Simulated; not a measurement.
## Response to strain in SiC

The parent structure is SiC (space group P6_3mc, No. 186; a = 3.058 Å, c = 10.012 Å). Axes: x lies along a and z along c of the hexagonal cell.

Strains are applied to the cell and any free atomic positions relax; under biaxial strain the out-of-plane vector relaxes too.

Calculations: LDA, PAW, 420 eV (no spin-orbit coupling).

Candidates:
(a) biaxial strain −2.25 %, plane normal [001], relaxed out of plane
(b) biaxial strain −3.00 %, plane normal [001], relaxed out of plane
(c) biaxial strain −1.50 %, plane normal [001], relaxed out of plane

**Question.** Order them by out-of-plane strain, lowest first.

**Answer.** (c) biaxial strain −1.50 %, plane normal [001], relaxed out of plane (+0.33 %), (a) biaxial strain −2.25 %, plane normal [001], relaxed out of plane (+0.51 %), (b) biaxial strain −3.00 %, plane normal [001], relaxed out of plane (+0.69 %)

Stability against distortions was not tested.
